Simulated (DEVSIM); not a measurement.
System: Ti/Ta2O5/p-InP capacitor, at 250 K.

Layer 1 from the left is Ta2O5, thickness (nm) 7.20. Layer 2 from the left is InP, thickness (nm) 2600, Na (cm⁻³) 5.9e16.

Metal gate on the left, work function 4.33 eV. Fixed charge at the semiconductor interface -3.2e11 cm⁻² (in units of +e); no interface traps.

Constants are typed, rounded textbook-type inputs, not results; the design itself was drawn at random and stands for no fabricated device. Values at 300 K; Nc and Nv go as T^1.5, mobilities as T to minus their exponent, the gap by Varshni's rule with the affinity fixed.

Ta2O5: gap (eV) 4.4, affinity (eV) 3.3, permittivity 24. InP: gap (eV) 1.344, affinity (eV) 4.38, permittivity 12.5, Nc (cm⁻³) 5.7e17, Nv (cm⁻³) 1.1e19, Varshni α (eV/K) 0.000363, Varshni β (K) 162.

DEVSIM, 1D Poisson equation in equilibrium, Boltzmann statistics, complete ionisation; no quantum confinement or tunnelling. Metal contacts follow the ideal Schottky-Mott rule: no Fermi-level pinning, no interface dipoles.

Task: What does the simulation give for the threshold voltage (band bending 2φF), the flat-band voltage?

Result: threshold voltage (band bending 2φF) -0.02 V; flat-band voltage -1.29 V.
